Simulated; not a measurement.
We look at the energy of the reaction as written. Reaction: 1/4 cell B + 3/8 F2 (gas) → cell A. The sign is products less reactants.

Cell A: a slab of Co (hcp, P6₃/mmc) cut along (0001), 6 atoms, hexagonal cell of 2.49 Å (5.4 Å²), symmetry P3m1 within 0.02 Å, 9.5 Å thick under 16 Å of vacuum, in-plane vectors held at the crystal's; planes from bottom to top: Co × 5 | F, its two faces unlike (dipole correction applied); added, foreign or displaced atoms, above the top plane: F bound to 3 Co at 1.99 Å; spin state with PBE: parallel moments, net moment 8.9 μB a cell, k-point mesh 21×21×1.
```xyz
6
Lattice="2.4933 0.0000 0.0000 1.2467 2.1593 0.0000 0.0000 0.0000 25.1102" Properties=species:S:1:pos:R:3 pbc="T T T"
Co     0.0000     0.0000     7.9576
Co     2.4933     1.4395     9.9160
Co     0.0000     0.0000    11.9628
Co     2.4933     1.4395    13.9576
Co     0.0000     0.0000    16.0329
F      1.2467     0.7198    17.4100
```

Cell B: a slab of Co (hcp, P6₃/mmc) cut along (0001), 21 atoms, hexagonal cell of 4.99 Å (21.5 Å²), symmetry P3m1 within 0.02 Å, 9.5 Å thick under 16 Å of vacuum, in-plane vectors held at the crystal's; planes from bottom to top: Co4 × 5 | F, its two faces unlike (dipole correction applied); added, foreign or displaced atoms, above the top plane: F bound to 3 Co at 2.07 Å; spin state with PBE: parallel moments, net moment 33.6 μB a cell, k-point mesh 11×11×1.
```xyz
21
Lattice="4.9867 0.0000 0.0000 2.4933 4.3186 0.0000 0.0000 0.0000 25.1102" Properties=species:S:1:pos:R:3 pbc="T T T"
Co     0.0006     0.0003     8.0088
Co     2.4928     0.0003     8.0088
Co     1.2467     2.1586     8.0088
Co     3.7400     2.1593     8.0092
Co     4.9865     1.4396     9.9709
Co     2.4935     1.4396     9.9709
Co     6.2333     3.5988     9.9723
Co     3.7400     3.5986     9.9709
Co    -0.0019    -0.0011    12.0078
Co     2.4953    -0.0011    12.0078
Co     1.2467     2.1615    12.0078
Co     3.7400     2.1593    12.0071
Co     4.9937     1.4355    14.0314
Co     2.4863     1.4355    14.0314
Co     6.2333     3.5988    14.0268
Co     3.7400     3.6069    14.0314
Co    -0.0203    -0.0117    16.0370
Co     2.5136    -0.0117    16.0370
Co     1.2467     2.1827    16.0370
Co     3.7400     2.1593    15.9274
F      1.2467     0.7198    17.5063
```

Reference: an isolated F2 molecule (singlet) in a box of 11 × 11 × 13 Å.

Plane-wave PAW calculations with the program, its default PAW set, cutoff 420 eV. The structures are at rest with PBE, within the held lattices. Neutral cells; Fermi-Dirac smearing of at most 0.10 eV in the solids, energies taken to zero width. Larger cells are relaxed from a start prepared with the learned potential CHGNet till forces fall under 0.03 eV/Å, which some starts already meet. A dispersion term (D3(BJ), or D4 for r2SCAN) was computed beside these levels and is taken off wherever the name lacks it. Static lattices, no vibrational contributions. Cells are local rest points, mostly with their start's symmetry. No Hubbard U is applied. Spin states are those reached from the starting moments, not proven ground states. Values are for these cell sizes. The cells' k-point meshes differ in density, so the last digit is unsettled. Cell A has symmetry P3m1 within 0.02 Å and got no random move, so less symmetric positions, which may lie lower, weren't tried. Cell B has symmetry P3m1 within 0.02 Å and got no random move, so less symmetric positions, which may lie lower, weren't tried.

### Question
Predict the value from PBE.

### Answer
-1.73 eV, for 1/4 cell B + 3/8 F2 (gas) → cell A.
